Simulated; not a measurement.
A periodic model of spinel ZnGa2O4: The frame is taken from a snapshot of dynamics held at 250 K (mean kinetic temperature of the stretch 241 K), run with the CHGNet potential and a short-range wall. The name is that of the starting crystal, which the dynamics can distort; the cell is held at a set size, which can lie a per cent or two off the relaxed lattice, and any defect was built in by hand and is neutral. The stretch lasted under a few ps.

```xyz
56
Lattice="8.5268 0.0000 0.0000 0.0000 8.5268 0.0000 0.0000 0.0000 8.5268" Properties=species:S:1:pos:R:3 pbc="T T T"
Zn     8.4758     0.0226     4.3566
Zn     2.0914     6.4251     2.1816
Ga     3.1759     1.0582     3.2007
Ga     5.2883     7.5928     3.1441
Ga     7.5435     7.3434     1.0876
Ga     1.0591     1.1324     1.0386
O      0.9210     7.5488     0.9635
O      3.1970     1.0721     1.2327
O      5.1757     1.1115     3.2955
O      1.2375     3.1690     1.1370
O      3.2584     7.6437     3.2410
O      3.0990     3.0607     3.1096
O      7.5889     0.9632     0.9305
O      1.2083     1.2076     3.1422
Zn     8.4887     4.2675     0.0361
Zn     2.0822     2.2302     6.4291
Ga     3.2608     5.3561     7.4545
Ga     5.3388     3.1490     7.3187
Ga     7.5608     3.1410     5.3670
Ga     1.0575     5.3590     5.2938
O      0.9751     3.2793     5.2028
O      3.1023     5.4212     5.4381
O      5.2178     5.1828     7.3978
O      1.1374     7.3301     5.4227
O      3.3330     3.3049     7.5052
O      3.1235     7.3817     7.3291
O      7.6645     5.2900     5.2668
O      1.2080     5.3933     7.3241
Zn     4.3053     0.0790     8.4156
Zn     6.4088     6.2722     6.4009
Ga     7.4351     1.1202     7.5673
Ga     1.0885     7.4457     7.4821
Ga     3.0905     7.4533     5.3154
Ga     5.3404     1.0244     5.2471
O      5.3172     7.5907     5.2428
O      7.4399     1.2478     5.5131
O      0.9769     1.0378     7.6759
O      5.5065     3.1425     5.4253
O      7.6934     7.4759     7.5190
O      7.3329     3.1511     7.3428
O      3.2906     0.9797     5.3591
O      5.4501     1.1812     7.3689
Zn     4.1603     4.2320     4.2959
Zn     6.4339     2.0959     2.1614
Ga     7.3366     5.2792     3.2063
Ga     1.1163     3.2048     3.1532
Ga     3.2783     3.1787     1.0628
Ga     5.2825     5.2701     1.1069
O      5.3140     3.1987     0.8457
O      7.3617     5.3593     1.2688
O      0.9059     5.2040     3.2746
O      5.4544     7.3162     1.2328
O      7.5194     3.2958     3.3790
O      7.3504     7.4781     3.0515
O      3.3673     5.2331     0.9689
O      5.3733     5.4396     3.0670
```

Level of theory: PBE, scalar-relativistic without spin-orbit coupling (plane waves to 420 eV, PAW). Sampling: a 2×2×2 Γ-centred mesh; Fermi-Dirac width 0.02 eV; no spin polarisation.

What static pressure (without the ions' kinetic part) does the frame have on this sampling and cutoff?

-3.04 GPa

Which atoms bear the largest forces, and how large is the r.m.s. force component?

O8 (1.48 eV/Å along [-0.58, 0.68, -0.45]), Ga34 (1.46 eV/Å along [0.05, 0.44, 0.90]), O23 (1.46 eV/Å along [-0.14, 0.01, 0.99]), O39 (1.42 eV/Å along [-0.85, 0.34, 0.41]), Ga18 (1.42 eV/Å along [-0.35, 0.59, 0.73]), Ga33 (1.37 eV/Å along [0.87, 0.49, 0.00]), O52 (1.34 eV/Å along [-0.03, 0.26, -0.96]), O36 (1.32 eV/Å along [-0.35, -0.93, -0.12]). The r.m.s. component is 0.57 eV/Å.
